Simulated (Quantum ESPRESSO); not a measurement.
Converging the k-point mesh at a smearing width of 0.3 eV: TiAl (P4mm, 2 atoms in the cell)

```
CELL_PARAMETERS angstrom
      2.84415     0.00000     0.00000
      0.00000     2.84415     0.00000
      0.00000     0.00000     4.09035
ATOMIC_POSITIONS crystal
  Ti 0.00000 0.00000 0.01222
  Al 0.50000 0.50000 0.50000
```

Method: PBE, SSSP 1.1.2 efficiency (PBE) pseudopotentials (plane waves; Quantum ESPRESSO).

Base settings: ecutwfc = 50 Ry; ecutrho = 400 Ry; occupations = smearing; smearing = gaussian; degauss = 0.0073499 Ry; potentials = {Ti: ti_pbe_v1.4.uspp.F.UPF, Al: Al.pbe-n-kjpaw_psl.1.0.0.UPF}; K_POINTS = automatic 7 7 5 0 0 0; conv_thr = 1e-09 Ry; mixing_beta = 0.3.

In this ladder: degauss = 0.02205 Ry.

Only quantities that move along the ladder and can be compared are tabulated.

The count of work is k-points × plane waves × bands × iterations; it is no time. Core times come from one kind of shared machine, to one figure; runs under 30 s give none.

The starting cell has typed, rounded lattice constants, without a prior relaxation at this level. Its lattice was rescaled by up to half a per cent. One atom was moved a little off its site on purpose. Spin polarisation is off.

```csv
K_POINTS,free energy less the last step's (meV/atom),pressure (GPa),largest difference of a force vector from the last step's (eV/Å),count of work / last,core time / last (rough)
automatic 4 4 3 0 0 0,44.58,-1.87,0.000,0.010,–
automatic 5 5 4 0 0 0,21.89,-1.43,0.008,0.018,–
automatic 6 6 4 0 0 0,-1.45,-1.63,0.002,0.029,–
automatic 7 7 5 0 0 0,-2.77,-1.82,0.003,0.028,–
automatic 9 9 6 0 0 0,1.09,-1.80,0.002,0.062,–
automatic 10 10 7 0 0 0,-0.29,-1.81,0.003,0.080,–
automatic 13 13 9 0 0 0,0.20,-1.84,0.000,0.13,–
automatic 15 15 11 0 0 0,-0.18,-1.84,0.001,0.21,0.3
automatic 19 19 13 0 0 0,-0.02,-1.83,0.000,0.37,0.4
automatic 22 22 16 0 0 0,0.01,-1.84,0.000,0.67,0.7
automatic 27 27 19 0 0 0,0.00,-1.83,0.000,1.0,1
```

Coarsest K_POINTS that holds the free energy within 0.5 meV/atom of the last step, with all finer ones: automatic 10 10 7 0 0 0, at 0.080 of the last step's count of work; the step before is off by 1.1 meV/atom.

Coarsest K_POINTS that holds the forces within 0.005 eV/Å of the last step, with all finer ones: automatic 6 6 4 0 0 0, at 0.029 of the last step's count of work; the step before is off by 0.008 eV/Å.

Coarsest K_POINTS that holds the pressure within 0.05 GPa of the last step, with all finer ones: automatic 7 7 5 0 0 0, at 0.028 of the last step's count of work; the step before is off by 0.20 GPa.
